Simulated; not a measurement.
A run: Yb with a change (uniaxial strain ε_yy = −2.84 %); PBEsol, scalar-relativistic without spin-orbit coupling.

Input:

Input:
```yaml
crystal:
  lattice:
    - [0, 2.4626061002, 2.5345884111]
    - [2.5345884111, 0, 2.5345884111]
    - [2.5345884111, 2.4626061002, 0]
  atoms:
    - { symbol: Yb, position: [0, 0, 0] }
basis: { ecutwfc: 420, ecutrho_ratio: 4, xc_grid: 2, fft_grid_basis: typed }
kpoints: { mp_grid: { grid: [16, 16, 16] } }
hamiltonian:
  xc: pbesol
  dispersion: none
  pseudopotentials: { kind: paw }
scf: { occupations: { method: fermi_dirac, width: 0.05 }, convergence: { dr2_threshold: 0.0000000001 } }
relax: { f_tol: 0.005, max_steps: 50 }
output: { forces: true, stress: true }
checkpoint: { write: state.ck, write_every: 1000 }
```

Output (explanatory and most iteration lines left out):

```
Relaxation: its limit of steps is 50 (relax.max_steps)
Pseudopotential: Yb, paw, valence charge 24
Crystal: 1 atoms, lattice volume = 31.640 Å³
Basis set: ecut = 420 eV, 601 PW (Γ), exchange–correlation on 48×48×48 points (8 copies of the dense FFT grid, shifted against one another)
Bands: 16, of which v1, the nominal top of the filled ones, is band 12 counted from 1 (11 counted from 0)
Symmetry: 16 space group operations
Space group: I4/mmm (ITA 139), of the structure as read, at distance tolerance 3.2e-5 Å
k-points: 349 of 4096
Functional: x = pbesol(κ = 0.804, μ = 0.12345679012345678), c = pbesol(β = 0.046)
SCF iter   1: F=—  HF=-13676.515590 eV  |F-HF|=—  |Δ(HF+E_count)|=         —  Δρ=1.11e-2  dr2=3.01e-2  ethr=1.77e-3  ⟨swp⟩=5.6  Hψ=28941  notcnv=0
SCF iter   2: F=—  HF=-13676.510151 eV  |F-HF|=—  |Δ(HF+E_count)|=   5.44e-3  Δρ=3.96e-3  dr2=4.26e-3  ethr=1.25e-4  ⟨swp⟩=2.0  Hψ=12904  notcnv=0
SCF 1 converged in 10 iterations: F = -13676.509329 eV  dr2 = 5.43e-11
relax step   1: F+E_penalty+E_count = -13676.50932876 eV  Δ(F+E_penalty+E_count) = +0.000e0 eV  max|allowed force component| = 0.000e0 eV/Å  Δτ_max = 0.0000 Å  (10 SCF iters, accepted)
SCF converged after 10 iterations
Free energy (F): -13676.509329 eV
Internal energy: -13676.497463 eV  (E = F + TS)
E sigma→0 (E₀):  -13676.503396 eV
Entropy (-TS):   -0.011866 eV (-11.866 meV/atom)
Fermi energy:    12.166031 eV
--- Forces (eV/Å), atoms counted from 1 ---
  atom   1  Yb     0.00000000     0.00000000     0.00000000
--- Stress (GPa, compression-positive) ---
        0.610241      -0.000000      -0.000000
        0.000000       0.618611      -0.000000
       -0.000000      -0.000000       0.610241
  P = ⅓ Tr σ = 0.6130 GPa (6.130 kbar)
--- Relaxed structure (1 steps of the walk, 1 accepted, 0 SCFs on fresh bases) ---
  atoms:
    - { symbol: Yb, position: [0.0, 0.0, 0.0] }
```

The state of the 4f shell was not checked for lower solutions. Whether these cells are dynamically stable was not tested. The final runs are not spin-polarised. The cell was made from Yb in the fcc (Cu type) structure (space group Fm-3m, No. 225) by this change: uniaxial strain ε_yy = −2.84 %.
